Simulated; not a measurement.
Starting structure for NH3 on the 1x1 (10-10) surface of wurtzite ZnO (cut with top plane O + Zn), one in a 2x1 cell, started at the site 'top Zn #2'.

Host crystal: wurtzite ZnO, with a band gap (PBE, scalar-relativistic without spin-orbit coupling).

```
CELL_PARAMETERS angstrom
      6.55898     0.00000     0.00000
      0.00000     5.29379     0.00000
      0.00000     0.00000    28.50000
ATOMIC_POSITIONS crystal
  O  0.25000 0.37743 0.33452
  O  0.75000 0.37743 0.33452
  Zn 0.25000 0.03125 0.34633
  Zn 0.75000 0.03125 0.34633
  O  0.00000 0.87215 0.36753
  O  0.50000 0.87215 0.36753
  Zn 0.00000 0.49479 0.36289
  Zn 0.50000 0.49479 0.36289
  O  0.00000 0.37176 0.43285
  O  0.50000 0.37176 0.43285
  Zn 0.00000 0.99599 0.43628
  Zn 0.50000 0.99599 0.43628
  O  0.25000 0.87015 0.46746
  O  0.75000 0.87015 0.46746
  Zn 0.25000 0.49048 0.46515
  Zn 0.75000 0.49048 0.46515
  O  0.25000 0.37015 0.53254
  O  0.75000 0.37015 0.53254
  Zn 0.25000 0.99048 0.53485
  Zn 0.75000 0.99048 0.53485
  O  0.00000 0.87176 0.56715
  O  0.50000 0.87176 0.56715
  Zn 0.00000 0.49599 0.56372
  Zn 0.50000 0.49599 0.56372
  O  0.00000 0.37215 0.63247
  O  0.50000 0.37215 0.63247
  Zn 0.00000 0.99479 0.63711
  Zn 0.50000 0.99479 0.63711
  O  0.25000 0.87743 0.66548
  O  0.75000 0.87743 0.66548
  Zn 0.25000 0.53125 0.65367
  Zn 0.75000 0.53125 0.65367
  N  0.50000 0.99479 0.72162
  H  0.64331 0.99479 0.73496
  H  0.42834 0.14856 0.73496
  H  0.42834 0.84101 0.73496
```

Level of theory: PBE (plane waves to 420 eV, PAW).

Model: 36-atom slab, 9.4 Å thick at the start under the adsorbate (thin: gaps and levels are the slab's own), 3x4x1 mesh, Fermi-Dirac 0.01 eV, dipole correction, 16 atoms held, the rest relaxed; no symmetry held; no spin, no spin-orbit, no U, no dispersion correction. Held atoms (counted from 1): 1, 2, 3, 4, 5, 6, 7, 8, 9, 10, 11, 12, 13, 14, 15, 16.

Which atoms move most when this structure relaxes, how far, and what energy is gained?

the energy falls by 1.93 eV. At the end it is bonded to Zn. In PBE it is, or lies within 0.03 eV of, the lowest of the starts that converged. Moves over a fifth of the largest (Å, atoms counted from 1):

```tsv
atom	Δx	Δy	Δz
H34	-1.74	1.62	0.33
N33	-1.63	1.54	0.12
H35	-1.98	0.81	0.34
H36	-1.17	1.38	-0.71
```

Path of the relaxation:

```
step  E − E_final (eV)
----  ----------------
1                1.930
5                0.965
8                0.733
12               0.527
15               0.194
19               0.040
22               0.004
26               0.000
```
